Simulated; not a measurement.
The parent structure is Ni2Ge (space group P6_3/mmc, No. 194; a = 3.980 Å, c = 5.038 Å; non-magnetic; a cell from a computed database, its experimental status unchecked). Axes: x lies along a and z along c of the hexagonal cell.

All numbers come from plane-wave PAW DFT at the r2SCAN level (unnamed code 500 eV), no spin-orbit coupling, earlier PAW set.

Strains are applied to the cell and any free atomic positions relax; under biaxial strain the out-of-plane vector relaxes too.

One change was made to it. Results:

```json
[
 {"quantity": "pressure (mean of the normal stresses, compression positive)", "base": "0.0 GPa", "after": "5.4 GPa"},
 {"quantity": "band gap", "base": "zero", "after": "zero"}
]
```

Q: Name the change that was made.
A. uniaxial strain ε_zz = −2.73 %
B. biaxial strain +3.17 %, plane normal [001], relaxed out of plane
C. biaxial strain −3.62 %, plane normal [001], relaxed out of plane
D. isotropic strain −5.68 %

A: A, uniaxial strain ε_zz = −2.73 %. For comparison, the pressure in the other runs: biaxial strain −3.62 %, plane normal [001], relaxed out of plane gives 12.1 GPa; isotropic strain −5.68 % gives 53.2 GPa; biaxial strain +3.17 %, plane normal [001], relaxed out of plane gives -8.0 GPa.

Without a gap, meshes like the base's 14×14×9 leave anisotropic stresses uncertain by several tenths of a GPa, and small strain energies with them. Whether these cells are dynamically stable was not tested. Seeded moments were not kept for the base. All final runs are without spin polarisation.
